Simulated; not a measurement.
This concerns the energy change on adding F to slab B from F2 (gas). Reaction: cell B + 1/2 F2 (gas) → cell A. Negative: the products are lower in energy.

Cell A: a slab of W (bcc, Im-3m) cut along (110), 81 atoms, rectangular cell of 9.00 × 15.92 Å (143.3 Å²), symmetry P2 within 0.02 Å, 8.3 Å thick under 17 Å of vacuum, in-plane vectors held at the crystal's; planes from bottom to top: F | W20 × 4; added, foreign or displaced atoms, below the bottom plane: F bound to 2 W at 2.15 Å; against B it holds F more, on a cell with 20 atoms a plane; spin state with PBE: run without spin, k-point mesh 4×3×1.
```yaml
crystal:
  lattice:
    - [9.00487, 0.00000, 0.00000]
    - [0.00000, 15.91852, 0.00000]
    - [0.00000, 0.00000, 24.88664]
  atoms:
    - { symbol: W, position: [0.28458, 0.04767, 0.40801] }
    - { symbol: W, position: [0.53484, 0.14684, 0.40791] }
    - { symbol: W, position: [0.28513, 0.14804, 0.49549] }
    - { symbol: W, position: [0.53493, 0.04810, 0.49555] }
    - { symbol: W, position: [0.28492, 0.04817, 0.58658] }
    - { symbol: W, position: [0.53505, 0.14803, 0.58658] }
    - { symbol: W, position: [0.28500, 0.14805, 0.67382] }
    - { symbol: W, position: [0.53502, 0.04827, 0.67394] }
    - { symbol: W, position: [0.78508, 0.04798, 0.40808] }
    - { symbol: W, position: [0.03464, 0.14775, 0.40812] }
    - { symbol: W, position: [0.78518, 0.14804, 0.49552] }
    - { symbol: W, position: [0.03491, 0.04808, 0.49563] }
    - { symbol: W, position: [0.78489, 0.04807, 0.58657] }
    - { symbol: W, position: [0.03501, 0.14818, 0.58648] }
    - { symbol: W, position: [0.78513, 0.14819, 0.67386] }
    - { symbol: W, position: [0.03500, 0.04802, 0.67393] }
    - { symbol: W, position: [0.28515, 0.24720, 0.40813] }
    - { symbol: W, position: [0.53776, 0.34388, 0.40910] }
    - { symbol: W, position: [0.28423, 0.34804, 0.49500] }
    - { symbol: W, position: [0.53514, 0.24804, 0.49534] }
    - { symbol: W, position: [0.28535, 0.24818, 0.58633] }
    - { symbol: W, position: [0.53496, 0.34819, 0.58604] }
    - { symbol: W, position: [0.28509, 0.34827, 0.67343] }
    - { symbol: W, position: [0.53486, 0.24828, 0.67371] }
    - { symbol: W, position: [0.78633, 0.24714, 0.40806] }
    - { symbol: W, position: [0.03722, 0.34849, 0.40792] }
    - { symbol: W, position: [0.78575, 0.34817, 0.49553] }
    - { symbol: W, position: [0.03510, 0.24805, 0.49546] }
    - { symbol: W, position: [0.78501, 0.24814, 0.58637] }
    - { symbol: W, position: [0.03515, 0.34818, 0.58621] }
    - { symbol: W, position: [0.78487, 0.34838, 0.67352] }
    - { symbol: W, position: [0.03491, 0.24823, 0.67370] }
    - { symbol: W, position: [0.28147, 0.44880, 0.40506] }
    - { symbol: W, position: [0.53834, 0.54728, 0.40509] }
    - { symbol: W, position: [0.28556, 0.54787, 0.49429] }
    - { symbol: W, position: [0.53418, 0.44834, 0.49428] }
    - { symbol: W, position: [0.28516, 0.44819, 0.58579] }
    - { symbol: W, position: [0.53457, 0.54802, 0.58579] }
    - { symbol: W, position: [0.28504, 0.54803, 0.67342] }
    - { symbol: W, position: [0.53470, 0.44819, 0.67341] }
    - { symbol: W, position: [0.78472, 0.44724, 0.40817] }
    - { symbol: W, position: [0.03507, 0.54905, 0.40819] }
    - { symbol: W, position: [0.78359, 0.54824, 0.49507] }
    - { symbol: W, position: [0.03613, 0.44797, 0.49507] }
    - { symbol: W, position: [0.78477, 0.44819, 0.58596] }
    - { symbol: W, position: [0.03496, 0.54802, 0.58596] }
    - { symbol: W, position: [0.78469, 0.54801, 0.67337] }
    - { symbol: W, position: [0.03505, 0.44822, 0.67337] }
    - { symbol: W, position: [0.28194, 0.65229, 0.40914] }
    - { symbol: W, position: [0.53446, 0.74905, 0.40817] }
    - { symbol: W, position: [0.28455, 0.74818, 0.49536] }
    - { symbol: W, position: [0.53548, 0.64817, 0.49503] }
    - { symbol: W, position: [0.28475, 0.64804, 0.58605] }
    - { symbol: W, position: [0.53438, 0.74805, 0.58634] }
    - { symbol: W, position: [0.28487, 0.74795, 0.67372] }
    - { symbol: W, position: [0.53464, 0.64794, 0.67344] }
    - { symbol: W, position: [0.78241, 0.64774, 0.40795] }
    - { symbol: W, position: [0.03331, 0.74910, 0.40807] }
    - { symbol: W, position: [0.78461, 0.74816, 0.49546] }
    - { symbol: W, position: [0.03398, 0.64806, 0.49554] }
    - { symbol: W, position: [0.78458, 0.64804, 0.58622] }
    - { symbol: W, position: [0.03468, 0.74809, 0.58639] }
    - { symbol: W, position: [0.78480, 0.74798, 0.67371] }
    - { symbol: W, position: [0.03486, 0.64784, 0.67353] }
    - { symbol: W, position: [0.28484, 0.84938, 0.40791] }
    - { symbol: W, position: [0.53509, 0.94853, 0.40799] }
    - { symbol: W, position: [0.28478, 0.94812, 0.49555] }
    - { symbol: W, position: [0.53455, 0.84818, 0.49548] }
    - { symbol: W, position: [0.28465, 0.84820, 0.58660] }
    - { symbol: W, position: [0.53477, 0.94805, 0.58659] }
    - { symbol: W, position: [0.28469, 0.94794, 0.67395] }
    - { symbol: W, position: [0.53472, 0.84817, 0.67383] }
    - { symbol: W, position: [0.78503, 0.84848, 0.40810] }
    - { symbol: W, position: [0.03462, 0.94822, 0.40808] }
    - { symbol: W, position: [0.78477, 0.94813, 0.49562] }
    - { symbol: W, position: [0.03452, 0.84817, 0.49552] }
    - { symbol: W, position: [0.78469, 0.84804, 0.58648] }
    - { symbol: W, position: [0.03480, 0.94814, 0.58658] }
    - { symbol: W, position: [0.78469, 0.94820, 0.67393] }
    - { symbol: W, position: [0.03456, 0.84803, 0.67387] }
    - { symbol: F, position: [0.40971, 0.49827, 0.33960] }
```

Cell B: a slab of W (bcc, Im-3m) cut along (110), 80 atoms, rectangular cell of 9.00 × 15.92 Å (143.3 Å²), symmetry Cmme within 0.02 Å, 6.6 Å thick under 16 Å of vacuum, in-plane vectors held at the crystal's; planes from bottom to top: W20 × 4; all atoms within 0.5 Å of the crystal's sites, so no reconstruction; spin state with PBE: run without spin, k-point mesh 4×3×1.

Reference: an isolated F2 molecule (singlet) in a box of 11 × 11 × 13 Å.

All numbers come from an electronic-structure code, plane waves with PAW, the program's default PAW set, cutoff 420 eV, 500 eV for r2SCAN. The structures are at rest with PBE, within the held lattices; other levels are single points on them. Neutral cells; Fermi-Dirac smearing of at most 0.10 eV in the solids, energies taken to zero width. The lattices are those relaxed with PBE, so at other levels the solids can be strained, which adds to the spread. Larger cells are relaxed from a start prepared with the learned potential CHGNet, on a coarser mesh till forces fall under 0.03 eV/Å, which some starts already meet. A dispersion term (D3(BJ), or D4 for r2SCAN) was computed beside these levels and is taken off wherever the name lacks it. The PAW files were made for PBE and serve at the other functionals too. Space groups of crystals are read within 0.01 Å. Static lattices, no vibrational contributions. No structure search was made; lower ones may exist. Spin-orbit coupling is left out. No Hubbard U is applied. No correction for cell size. Cell A has symmetry P2 within 0.02 Å and got no random move, so less symmetric positions, which may lie lower, weren't tried.

### Question
What is the computed value (PBE)?

### Answer
-3.75 eV, for cell B + 1/2 F2 (gas) → cell A.

### Question
What do the other levels give, and how wide is the spread?

### Answer
| Level | value (eV) | less PBE |
|---|---|---|
| r2SCAN | -4.03 | -0.28 |

The levels shown span 0.28 eV, from r2SCAN (-4.03) to PBE (-3.75).
